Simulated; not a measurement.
A structure of Rh3Ta (1 1 0) on silicon (1 1 0) (film strained to the substrate, started from cuts of the bulks and a machine-learned relaxation) off equilibrium:

```xyz
30
Lattice="3.8679 0.0000 -0.0587 3.8679 5.4700 -0.0571 -1.0750 -1.3738 24.8364" Properties=species:S:1:pos:R:3 pbc="T T T"
Si     2.7213     2.5686     2.7254
Si     4.5773     3.9906     2.6143
Si     1.3237     0.6610     0.0121
Si     3.2724     0.6892     1.3432
Si     2.7832     2.6054     6.5883
Si     4.7171     3.9680     6.5474
Si     0.8046    -0.1487     4.6653
Si     2.7400     1.2338     4.6650
Si     2.8729     2.6002    10.4482
Si     4.8054     3.9558    10.4197
Si     0.8943    -0.1339     8.5420
Si     2.8289     1.2338     8.5151
Si     3.9399     2.0246    14.3430
Si     3.9775     4.4084    14.3568
Si     0.9656    -0.1434    12.4034
Si     2.9067     1.2142    12.3658
Ta     2.0423     0.4905    15.4461
Rh     2.0395     3.2285    15.2138
Ta     2.0823     3.2231    18.2741
Rh     3.9966     1.8700    16.7987
Rh     3.9970     4.5871    16.8021
Rh     2.0861     0.4936    18.2409
Ta     2.1296     0.4824    21.0598
Rh     0.1757    -0.8852    19.6730
Rh     4.0408     1.8439    19.6316
Rh     2.1304     3.2135    21.0446
Ta     2.1713     3.1324    23.7387
Rh     4.0873     1.8059    22.4400
Rh     0.2181    -0.8965    22.4975
Rh     2.1772     0.5284    24.0727
```

The numbers are results of PBE (plane waves to 420 eV, PAW), not measurements. No spin–orbit coupling; the runs are not spin-polarised. Its k-point mesh 10×6×1, Fermi–Dirac width 0.05 eV.

Task: What forces act on the atoms (eV/Å, in the order given), and what is the pressure?

Result: 
| atom | Fx | Fy | Fz |
|---|---|---|---|
| Si1 | -0.207 | -0.030 | -0.107 |
| Si2 | -0.137 | 0.368 | -0.311 |
| Si3 | 0.291 | 0.636 | -0.086 |
| Si4 | 0.092 | -0.616 | 0.964 |
| Si5 | -0.016 | -0.043 | 0.072 |
| Si6 | 0.009 | -0.074 | 0.063 |
| Si7 | 0.027 | 0.067 | -0.108 |
| Si8 | -0.103 | -0.033 | 0.201 |
| Si9 | -0.312 | 0.090 | 0.032 |
| Si10 | 0.313 | -0.098 | -0.051 |
| Si11 | -0.029 | 0.052 | 0.040 |
| Si12 | 0.028 | -0.074 | 0.065 |
| Si13 | 0.057 | -0.458 | -0.215 |
| Si14 | -0.074 | 0.556 | -0.366 |
| Si15 | -0.545 | 0.084 | -0.121 |
| Si16 | 0.610 | -0.147 | -0.089 |
| Ta17 | -0.043 | 0.076 | 0.966 |
| Rh18 | -0.025 | -0.038 | 0.535 |
| Ta19 | 0.037 | -0.048 | 0.009 |
| Rh20 | -0.037 | -0.539 | 0.313 |
| Rh21 | 0.029 | 0.536 | 0.323 |
| Rh22 | -0.020 | -0.048 | -0.595 |
| Ta23 | 0.025 | 0.086 | -0.125 |
| Rh24 | -0.059 | -0.132 | -0.106 |
| Rh25 | 0.024 | 0.153 | -0.321 |
| Rh26 | 0.009 | -0.054 | 0.414 |
| Ta27 | -0.075 | -0.680 | -0.144 |
| Rh28 | 0.064 | 0.359 | 0.259 |
| Rh29 | 0.080 | -0.435 | -0.352 |
| Rh30 | -0.013 | 0.485 | -1.160 |

Pressure: 0.67 GPa.
